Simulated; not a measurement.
A computed series for CdS: thickness series

Take CdS in the zinc blende structure (space group F-43m, No. 216; a = 5.9271 Å) as the base. Axes: x, y, z lie along the cube axes.

Free-standing slabs (2 atom(s) a layer) normal to [110] with 15 Å of vacuum; in-plane cell held at bulk. The atoms were relaxed within the starting symmetry, whose mirror plane keeps the single layer, and the middle layer of slabs with an odd number of layers, flat.

Computed with PBE, PAW, 420 eV (scalar-relativistic without spin-orbit coupling), earlier PAW set.

Notes on the quantities. excess energy per area of both faces: slab less bulk energy over the cell's area: twice a surface energy.

```json
[
 {"variant": "base", "thickness between the outermost nuclei": "–", "gap character": "–", "band gap": "1.04 eV", "excess energy per area of both faces": "–", "shortest interatomic distance": "2.567 Å"},
 {"variant": "1 layer", "thickness between the outermost nuclei": "–", "gap character": "indirect, U → Γ", "band gap": "1.97 eV", "excess energy per area of both faces": "–", "shortest interatomic distance": "2.322 Å"},
 {"variant": "2 layers", "thickness between the outermost nuclei": "2.43 Å", "gap character": "direct at Γ", "band gap": "2.09 eV", "excess energy per area of both faces": "0.57 J/m²", "shortest interatomic distance": "2.477 Å"},
 {"variant": "3 layers", "thickness between the outermost nuclei": "4.44 Å", "gap character": "direct at Γ", "band gap": "1.75 eV", "excess energy per area of both faces": "___", "shortest interatomic distance": "2.479 Å"},
 {"variant": "4 layers", "thickness between the outermost nuclei": "6.61 Å", "gap character": "direct at Γ", "band gap": "___", "excess energy per area of both faces": "0.69 J/m²", "shortest interatomic distance": "2.486 Å"},
 {"variant": "5 layers", "thickness between the outermost nuclei": "8.66 Å", "gap character": "direct at Γ", "band gap": "1.55 eV", "excess energy per area of both faces": "0.71 J/m²", "shortest interatomic distance": "2.479 Å"},
 {"variant": "6 layers", "thickness between the outermost nuclei": "10.78 Å", "gap character": "direct at Γ", "band gap": "1.48 eV", "excess energy per area of both faces": "0.70 J/m²", "shortest interatomic distance": "2.482 Å"},
 {"variant": "7 layers", "thickness between the outermost nuclei": "12.86 Å", "gap character": "direct at Γ", "band gap": "1.42 eV", "excess energy per area of both faces": "0.71 J/m²", "shortest interatomic distance": "2.480 Å"}
]
```

Question: What belongs in the blanks?

Answer: 
- 3 layers, excess energy per area of both faces: 0.76 J/m²
- 4 layers, band gap: 1.66 eV

The excess energy carries the mismatch between the slab's and the bulk's meshes. No phonon test of stability was made. k-point labels follow each cell's own Brillouin zone.
